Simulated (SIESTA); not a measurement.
SIESTA run on InN (P6_3mc, 8 atoms in the cell): self-consistent single point.

Computed with GGA PBE, numerical atomic orbitals DZP, PseudoDojo PBE standard norm-conserving potentials (rewritten from UPF to PSML) (SIESTA 5.4.2).

The change in words: lattice scaled by 0.98. Reference geometry:
```
InN
1.0
    3.40062     0.00000     0.00000
   -1.70031     2.94502     0.00000
    0.00000     0.00000    11.13276
In N
4 4
Direct
  0.00000   0.00000   0.00000
  0.00000   0.00000   0.50000
  0.66667   0.33333   0.75018
  0.33333   0.66667   0.25018
  0.00000   0.00000   0.81216
  0.00000   0.00000   0.31216
  0.66667   0.33333   0.56329
  0.33333   0.66667   0.06329
```

Reference input (self-consistent single point, DFT, GGA PBE, numerical atomic orbitals DZP, PseudoDojo PBE standard norm-conserving potentials (rewritten from UPF to PSML)): XC.functional = GGA; XC.authors = PBE; potentials = PseudoDojo PBE standard; PAO.BasisSize = DZP; PAO.EnergyShift = 0.01 Ry; MeshCutoff = 350 Ry; kgrid.MonkhorstPack = 9 9 3; OccupationFunction = FD; ElectronicTemperature = 100 meV; MaxSCFIterations = 150; SCF.Mixer.Method = Pulay; SCF.Mixer.Weight = 0.2. This run's input differs from it in these lines:

```diff
@@ -10,7 +10,7 @@
 %endblock ChemicalSpeciesLabel
-LatticeConstant              3.400621 Ang
+LatticeConstant              3.332609 Ang
 %block LatticeVectors
      1.000000000    0.000000000    0.000000000
-    -0.500000147    0.866025352    0.000000000
-     0.000000000    0.000000000    3.273743825
+    -0.500000150    0.866025387    0.000000000
+     0.000000000    0.000000000    3.273743484
 %endblock LatticeVectors
@@ -19,9 +19,9 @@
      0.000000000    0.000000000    0.000000000  1
-     0.000000000    0.000000000    1.636871913  1
-     0.500000451    0.288674829    2.455897143  1
-    -0.000000598    0.577350524    0.819025230  1
-     0.000000000    0.000000000    2.658803785  2
-     0.000000000    0.000000000    1.021931872  2
-     0.500000451    0.288674829    1.844067159  2
-    -0.000000598    0.577350524    0.207195247  2
+     0.000000000    0.000000000    1.636871742  1
+     0.500000450    0.288674840    2.455896887  1
+    -0.000000600    0.577350547    0.819025145  1
+     0.000000000    0.000000000    2.658803508  2
+     0.000000000    0.000000000    1.021931766  2
+     0.500000450    0.288674840    1.844066967  2
+    -0.000000600    0.577350547    0.207195225  2
 %endblock AtomicCoordinatesAndAtomicSpecies
```

Log, with long lists cut:

```
        iscf     Eharris(eV)        E_KS(eV)     FreeEng(eV)     dDmax    Ef(eV) dHmax(eV)
   scf:    1    -8292.461060    -8340.155474    -8340.155505  1.542337 -5.929578  9.729876
   scf:    2    -8360.526905    -8351.968004    -8351.968710  0.094900 -5.095733  3.865434
   scf:    3    -8355.355426    -8354.449879    -8354.452760  0.079023 -4.501205  0.863612
   scf:    4    -8354.556244    -8354.514758    -8354.517154  0.053298 -4.604302  0.110034
   scf:    5    -8354.515299    -8354.515688    -8354.518183  0.003179 -4.579419  0.027455
   scf:    6    -8354.515978    -8354.515844    -8354.518325  0.001487 -4.579897  0.016473
   scf:    7    -8354.515957    -8354.515903    -8354.518376  0.001188 -4.578963  0.009171
   scf:    8    -8354.515962    -8354.515937    -8354.518400  0.001129 -4.578730  0.000488
   scf:    9    -8354.515940    -8354.515938    -8354.518400  0.000050 -4.578681  0.000349
SCF Convergence by DM+H criterion
max |DM_out - DM_in|         :     0.0000495371
max |H_out - H_in|      (eV) :     0.0003489655
SCF cycle converged after 9 iterations

Using DM_out to compute the final energy and forces

siesta: E_KS(eV) =            -8354.5159

siesta: E_KS - E_eggbox =     -8354.5159

siesta: Atomic forces (eV/Ang):
     1    0.000150   -0.000085   -0.008486
     2   -0.000150    0.000085   -0.008486
     3    0.000163   -0.000092   -0.020703
     4   -0.000163    0.000092   -0.020703
     5   -0.000152    0.000086    0.156921
     6    0.000152   -0.000086    0.156921
     7    0.000122   -0.000069   -0.132367
     8   -0.000122    0.000069   -0.132367
   Tot   -0.000000   -0.000000   -0.009269
   Max    0.156921
   Res    0.059614    sqrt( Sum f_i^2 / 3N )
   Max    0.156921    constrained

   [... lines left out ...]
siesta: FreeEng =     -8354.518400
siesta: Cell volume =        104.936931 Ang**3
siesta:         430.28687026        426.26892359  kBar
   [... lines left out ...]

mulliken: Qtot =       72.000

Mulliken Atomic Populations:
Atom #   charge [q] valence [e]  Species
     1     0.746986   12.253014  In
     2     0.746986   12.253014  In
     3     0.761161   12.238839  In
     4     0.761161   12.238839  In
     5    -0.755965    5.755965  N
     6    -0.755965    5.755965  N
     7    -0.752182    5.752182  N
     8    -0.752182    5.752182  N
 Total    -0.000000
```

The run converged in 9 iterations. Against the reference run the free energy rises by 177 meV/atom, the pressure goes from 26.92 to 43.03 GPa, the largest force goes from 0.131 to 0.157 eV/Å and a gap of 0.35 eV is found on the mesh. No gap was read for the reference run, but with 100 meV of electronic smearing that doesn't show that its bands overlap: a small gap can be missed when the Fermi level lies in the band edge.

The starting cell was generated: these elements placed on a structure prototype, without a prior relaxation; it need not be a known phase or ordering of this composition. Its lattice was rescaled by a random factor within 2.5 % of one. For this run, on top of that: lattice scaled by 0.98. Values carry the incompleteness of an atom-centred basis. With a pressure of about 43 GPa the cell is away from its equilibrium volume at this level.

Cost on one core of a shared machine: roughly 4 min.
